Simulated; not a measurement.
The parent structure is TlBr in the CsCl type structure (space group Pm-3m, No. 221; a = 3.915 Å).

All numbers come from PBEsol (PAW, without spin-orbit coupling), earlier PAW set.

Base values:

The band gap is 1.59 eV, the electron mass comes out as 0.14, 0.20, 0.20 mₑ (at X) and the hole mass is 0.20, 0.43, 0.43 mₑ (at X).

Now apply this change: every Br is replaced by Cl, then cell and atoms are relaxed.

Tabulated Pauling electronegativity and covalent radius: Br 2.96, 1.20 Å; Cl 3.16, 1.02 Å.

Question: What happens to the band gap, electron mass and hole mass?

Answer: The band gap increases by 0.21 eV, from 1.59 eV to 1.80 eV; the electron mass (principal values) changes from 0.14, 0.20, 0.20 mₑ (at X) to 0.14, 0.27, 0.27 mₑ (at X); the hole mass (principal values) goes from 0.20, 0.43, 0.43 mₑ (at X) to 0.21, 0.54, 0.54 mₑ (at X).

Spin-orbit coupling, missing from the scalar runs, can matter with Tl. Masses are band curvatures over ±0.01 Å⁻¹ around the edge. No phonon test of stability was made.
